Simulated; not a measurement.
Take InAgTe$_{2}$ in the chalcopyrite structure (space group I-42d, No. 122; a = 6.5688 Å, c = 13.0031 Å) as the base.

Structures relaxed with PBE (PAW; 420 eV plane waves; no SOC).

Base:

Simulated powder pattern, Cu Kα1, λ = 1.54056 Å (kinematic, ideal powder, no thermal factors, no anomalous dispersion; the 14 strongest lines at most, above 2 %, up to 2θ = 90°):

```json
[
 {"2θ (°)": "23.52", "I/Imax (%)": "100", "hkl": "(112)"},
 {"2θ (°)": "38.74", "I/Imax (%)": "27", "hkl": "(220)"},
 {"2θ (°)": "38.95", "I/Imax (%)": "53", "hkl": "(204)"},
 {"2θ (°)": "45.82", "I/Imax (%)": "33", "hkl": "(312)"},
 {"2θ (°)": "46.18", "I/Imax (%)": "16", "hkl": "(116)"},
 {"2θ (°)": "55.95", "I/Imax (%)": "8.9", "hkl": "(400)"},
 {"2θ (°)": "61.52", "I/Imax (%)": "6.6", "hkl": "(332)"},
 {"2θ (°)": "61.81", "I/Imax (%)": "13", "hkl": "(316)"},
 {"2θ (°)": "70.26", "I/Imax (%)": "18", "hkl": "(424)"},
 {"2θ (°)": "70.68", "I/Imax (%)": "8.7", "hkl": "(228)"},
 {"2θ (°)": "75.11", "I/Imax (%)": "7.3", "hkl": "(512)"},
 {"2θ (°)": "83.64", "I/Imax (%)": "5.6", "hkl": "(408)"},
 {"2θ (°)": "87.89", "I/Imax (%)": "5.0", "hkl": "(532)"},
 {"2θ (°)": "88.15", "I/Imax (%)": "5.0", "hkl": "(516)"}
]
```

One thing is altered: a hydrostatic pressure of 7 GPa.

Problem. Where do the lines fall after the change?

Solution. 
Simulated powder pattern, Cu Kα1, λ = 1.54056 Å (kinematic, ideal powder, no thermal factors, no anomalous dispersion; the 14 strongest lines at most, above 2 %, up to 2θ = 90°):

| 2θ (°) | I/Imax (%) | hkl |
|---|---|---|
| 24.62 | 100 | (112) |
| 40.56 | 26 | (220) |
| 40.85 | 51 | (204) |
| 48.03 | 32 | (312) |
| 48.53 | 16 | (116) |
| 58.71 | 8.5 | (400) |
| 59.57 | 4.1 | (008) |
| 64.63 | 6.3 | (332) |
| 65.04 | 12 | (316) |
| 73.99 | 17 | (424) |
| 74.57 | 8.3 | (228) |
| 79.16 | 7.0 | (512) |
| 79.54 | 3.5 | (336) |
| 88.52 | 5.5 | (408) |

The indices refer to the base's conventional cell; one index is shown for lines that coincide.

Load acts through the strain it causes; cell and atoms are relaxed under it. Whether these cells are dynamically stable was not tested. Competing high-pressure phases were not computed.
